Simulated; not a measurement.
System: rutile FeF2. Method: PBEsol (plane waves, PAW).

Run with plane-wave cutoff 520 eV, 12×12×16 k mesh (along the axes of the cell as run), Fermi–Dirac smearing 0.05 eV, spin-polarised with parallel moments, scalar-relativistic PAW data made under PBE.

Energies at three volumes about the minimum:

```json
[
 {"V (Å³/atom)": "11.493", "E − E_lowest (meV/atom)": "1.59"},
 {"V (Å³/atom)": "11.727", "E − E_lowest (meV/atom)": "0.00"},
 {"V (Å³/atom)": "11.962", "E − E_lowest (meV/atom)": "1.46"}
]
```

Task: Fit a parabola by hand: where is the minimum, and what is the bulk modulus?

Result: Slopes: (0.00 − 1.59)/(11.727 − 11.493) = -6.795 and (1.46 − 0.00)/(11.962 − 11.727) = 6.213 meV/Å³. Curvature E″ = 2 × (6.213 − (-6.795))/(11.962 − 11.493) = 55.471 meV/Å⁶. From the middle of the first interval, the slope vanishes at V0 = 11.6100 − (-6.795)/55.471 = 11.732 Å³/atom. B = V0 E″ = 11.732 × 55.471 meV/Å³ × 0.1602 GPa per meV/Å³ = 104 GPa. The full Birch–Murnaghan fit to all volumes gives V0 = 11.727 Å³/atom and B0 = 104 GPa.

Shape and atoms are relaxed at each volume.

Note: the magnetic order was assumed, not searched for or taken from measurement; the relaxation could not lower the start's symmetry, so the cell can be a saddle point above a distorted one; this level leaves the solid without a gap, although one is measured.
